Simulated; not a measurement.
**Band offsets of SrHfO3 against SrTiO3**

Offsets in eV, SrHfO3 less SrTiO3, by the potential line-up in superlattices of n layers of SrTiO3 and m of SrHfO3; lattices are PBE's; HSE06 edges stand on the PBE line-up; where a layer carries a field, the mean of both interfaces. Materials are held in the type named, stable or not. Perovskites are cubic, untilted and non-polar by symmetry, apart from the strain to the in-plane lattice. SrO layers are common to both materials, so "left-anion" cells have the same interface chemistry as "plain" ones: they hold 5 TiO2 and 3 HfO2 layers in place of 4 and 4, and their shifts against "plain" show no effect of another termination.

Levels used, each named beside its values: PBE (plane waves to 420 eV, PAW); HSE06 (plane waves to 420 eV, PAW). Geometries and values that name no level are of the first. No spin–orbit coupling; the runs are not spin-polarised; PBE gaps are too small against experiment. HSE06 ran on meshes of its own (5×5×5); its edges and gaps are taken over the mesh and over extra points off it, mostly where PBE has its edges.

| type and plane | in-plane lattice | n/m | interfaces | ΔEv PBE | ΔEc PBE | ΔEv HSE06 | ΔEc HSE06 |
|---|---|---|---|---|---|---|---|
| (1) cubic perovskite (001) | KTaO3 | 4/4 | left-anion | -0.11 | – | -0.15 | +1.97 |
| (2) cubic perovskite (001) | KTaO3 | 4/4 | plain | -0.17 | – | -0.21 | +1.91 |
| (3) cubic perovskite (001) | SrHfO3 -1 % | 4/4 | plain | -0.22 | – | -0.25 | +1.98 |
| (4) cubic perovskite (001) | SrHfO3 -3 % | 4/4 | plain | -0.16 | – | -0.21 | +1.91 |
| (5) cubic perovskite (001) | SrHfO3 +1 % | 4/4 | plain | -0.21 | – | -0.22 | +1.99 |
| (6) cubic perovskite (001) | SrHfO3 +2 % | 4/4 | plain | -0.18 | – | -0.19 | +1.96 |
| (7) cubic perovskite (001) | SrHfO3 +3 % | 4/4 | plain | -0.16 | – | -0.17 | +1.94 |
| (8) cubic perovskite (001) | SrHfO3 | 4/4 | left-anion | -0.13 | – | -0.15 | +2.12 |
| (9) cubic perovskite (001) | SrHfO3 | 4/4 | plain | -0.21 | – | -0.23 | +2.03 |
| (10) cubic perovskite (001) | SrTiO3 -2 % | 4/4 | plain | (withheld) | – | – | – |
| (11) cubic perovskite (001) | SrTiO3 | 4/4 | left-anion | -0.02 | – | -0.08 | +1.89 |
| (12) cubic perovskite (001) | SrTiO3 | 4/4 | plain | -0.09 | – | -0.15 | +1.82 |
| (13) cubic perovskite (001) | SrTiO3 | 5/4 | plain | -0.10 | – | -0.15 | +1.82 |

Task: Fill in the withheld entry.

Result: 
- (10) cubic perovskite (001), ΔEv PBE: +0.01
